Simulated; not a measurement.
Base system: K₂S in the anti-fluorite structure (space group Fm-3m, No. 225).

```xyz
3
Lattice="0.0000 3.6680 3.6680 3.6680 0.0000 3.6680 3.6680 3.6680 0.0000" Properties=species:S:1:pos:R:3 pbc="T T T"
K      1.8340     1.8340     1.8340
K      5.5020     5.5020     5.5020
S      0.0000     0.0000     0.0000
```

Cartesian axes are those of the cell as printed.

Calculations: PBEsol, PAW, 420 eV (no SOC).

One thing is altered: the cell is compressed by 1.50 % along z with no lateral relaxation; the atoms relax in the strained cell.

Problem. Predict the stress tensor and what it implies for the stiffness.

Solution. Stress of the strained cell less that of the base (GPa, compression positive):
```
   0.19    0.00    0.00
   0.00    0.19    0.00
   0.00    0.00    0.55
```

Then −Δσ_ii/ε with ε = -0.0150 gives secant stiffness values (nonlinear terms included at this strain): C33 ≈ 37 GPa.

No phonon test of stability was made.
